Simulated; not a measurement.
We consider antifluorite K2O, described by HSE06 (plane waves, PAW).

Run with plane-wave cutoff 460 eV, 8×8×8 k mesh, Fermi–Dirac smearing 0.01 eV, scalar-relativistic PAW data made under PBE.

The cell has the measured lattice parameters. Conventional cell: a = 6.4401 Å, b = 6.4401 Å, c = 6.4401 Å, α = 90.00°, β = 90.00°, γ = 90.00°.

```yaml
crystal:
  lattice:
    - [0.00000, 3.22005, 3.22005]
    - [3.22005, 0.00000, 3.22005]
    - [3.22005, 3.22005, 0.00000]
  atoms:
    - { symbol: K, position: [0.25000, 0.25000, 0.25000] }
    - { symbol: K, position: [0.75000, 0.75000, 0.75000] }
    - { symbol: O, position: [0.00000, 0.00000, 0.00000] }
```

Question: List the 11 lowest band energies at Γ above −25 eV (eV, relative to the valence band maximum), grouping those that round alike.

Answer: At Γ: -15.78, -14.13 (×3), -13.45 (×3), -0.46 (×3), 3.01.

Note: cell and atoms aren't relaxed at this level (pressure -0.6 GPa).

The program is a first-principles code.
